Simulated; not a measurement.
Base system: HfO₂ (space group P4_2/nmc, No. 137; a = 3.6048 Å, c = 5.2650 Å).

Calculations: PBE (PAW, no spin-orbit coupling), earlier PAW set.

One change was made to it. Results:

```csv
quantity,base,after
band gap,4.67 eV,4.20 eV
shortest interatomic distance,3.911 bohr,3.902 bohr
density,10.22 g/cm³,12.89 g/cm³
```

Problem. Which change produced these results?
A. pressure −1 GPa
B. pressure 7 GPa
C. pressure 75 GPa
D. pressure 15 GPa

Solution. C, pressure 75 GPa. For comparison, the band gap in the other runs: pressure 15 GPa gives 4.57 eV; pressure 7 GPa gives 4.65 eV; pressure −1 GPa gives 4.67 eV.

Spin-orbit coupling, missing from the scalar runs, can matter with Hf. Load acts through the strain it causes; cell and atoms are relaxed under it. Stability against distortions was not tested. Competing high-pressure phases were not computed. Along this pressure series the tetragonal distortion shrinks, and between 50 GPa and 75 GPa it vanishes: the cell at 75 GPa is cubic fluorite (Fm-3m). This is not the structure that HfO2 has at room temperature and ambient pressure.
